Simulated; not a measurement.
We look at the energy of the reaction as written. Reaction: 2 cell B → cell A. The sign is products less reactants.

Cell A: a sheet of composition Li2F2 laid out as a (100) plane of LiF (rock salt, Fm-3m), 4 atoms, square cell of 2.88 Å (8.3 Å²), symmetry P4/nmm, 2.1 Å thick under 16 Å of vacuum, in-plane vectors held at the crystal's; planes from bottom to top: LiF × 2; all atoms within 0.5 Å of the crystal's sites, so no reconstruction; a model cell; spin state with PBE: run without spin, k-point mesh 16×16×1.
```yaml
crystal:
  lattice:
    - [2.87664, 0.00000, 0.00000]
    - [0.00000, 2.87664, 0.00000]
    - [0.00000, 0.00000, 18.02131]
  atoms:
    - { symbol: F, position: [0.00000, 0.00000, 0.44233] }
    - { symbol: Li, position: [0.50000, 0.50000, 0.44692] }
    - { symbol: Li, position: [0.00000, 0.00000, 0.55308] }
    - { symbol: F, position: [0.50000, 0.50000, 0.55767] }
```

Cell B: a sheet of composition LiF laid out as a (100) plane of LiF (rock salt, Fm-3m), 2 atoms, square cell of 2.88 Å (8.3 Å²), symmetry P4/mmm, 0.0 Å thick under 16 Å of vacuum, in-plane vectors held at the crystal's; planes from bottom to top: LiF, all atoms in one plane; all atoms within 0.5 Å of the crystal's sites, so no reconstruction; a model cell; spin state with PBE: run without spin, k-point mesh 16×16×1.
```yaml
crystal:
  lattice:
    - [2.87664, 0.00000, 0.00000]
    - [0.00000, 2.87664, 0.00000]
    - [0.00000, 0.00000, 16.00000]
  atoms:
    - { symbol: F, position: [0.00000, 0.00000, 0.50000] }
    - { symbol: Li, position: [0.50000, 0.50000, 0.50000] }
```

Computed with an electronic-structure code (plane waves, PAW), the program's default PAW set, cutoff 420 eV, 500 eV for r2SCAN. The structures are at rest with PBE, within the held lattices; other levels are single points on them. Neutral cells; Fermi-Dirac smearing of at most 0.10 eV in the solids, energies taken to zero width. The lattices are those relaxed with PBE or held as stated, so at other levels the solids can be strained, which adds to the spread. A dispersion term (D3(BJ), or D4 for r2SCAN) was computed beside these levels and is taken off wherever the name lacks it. Static lattices, no vibrational contributions. Cell A has symmetry P4/nmm and got no random move, so less symmetric positions, which may lie lower, weren't tried. Cell B has symmetry P4/mmm and got no random move, so less symmetric positions, which may lie lower, weren't tried.

**Question.** Estimate the value that PBE returns for this input.

**Answer.** -0.38 eV, for 2 cell B → cell A.

**Question.** How does the value move with the functional?

**Answer.** 
```csv
Method,value (eV),less PBE
r2SCAN,-0.56,-0.18
```

The levels span 0.18 eV, from r2SCAN (-0.56) to PBE (-0.38).

The program is a code for electronic structure.
